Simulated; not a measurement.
SiO₂ (I-42d): band-edge transport data

Input:

```
O2Si
1.0
   -2.49140     2.49140     3.66812
    2.49140    -2.49140     3.66812
    2.49140     2.49140    -3.66812
Si O
2 4
Cartesian
  0.00000   0.00000   0.00000
  0.00000   2.49140   1.83406
  0.47972   1.24570   0.91703
 -1.24570   2.01168   2.75109
 -0.47972   3.73710   0.91703
  1.24570   2.97112   2.75109
```

Computed with PBEsol, rigid bands (plane waves, PAW, scalar-relativistic). Geometry: cell and atoms relaxed with PBEsol.

```
Property                                                                                                                                                       Result
---------------------------------------------------------------------------------------------------------------------------------------  ----------------------------
band gap                                                                                                                                                      5.82 eV
electron conductivity mass (300 K, dilute)                                                                                                                    0.56 mₑ
hole conductivity mass (300 K, dilute)                                                                                                   4.7 (x), 4.7 (y), 3.6 (z) mₑ
effective density of states N_c (300 K)                                                                                                                   1.1e19 cm⁻³
effective density of states N_v (300 K)                                                                                                                   4.3e20 cm⁻³
density-of-states mass, electrons                                                                                                                             0.57 mₑ
density-of-states mass, holes                                                                                                                                  6.7 mₑ
Seebeck coefficient, n-type 1e19 cm⁻³, 300 K                                                                                                                -225 μV/K
best n-type power factor at 300 K for τ = 10 fs (best axis; densities from 1e16 to 1e21 cm⁻³ tried, whether or not they can be reached)   3.1 μW/(cm·K²) at 3e19 cm⁻³
Seebeck coefficient, p-type 1e19 cm⁻³, 300 K                                                                                                                 538 μV/K
```

Rigid bands; masses and Seebeck coefficients take one relaxation time τ for all states and one kind of carrier; polarons and phonon drag are left out. Spin-orbit coupling is left out; where it splits the top of the valence band, N_v and the p-type Seebeck coefficient come out somewhat high without it.

SiO2 (I-42d) is not the form stable at room temperature and pressure; it is a metastable, high-pressure, high- or low-temperature or hypothetical form.
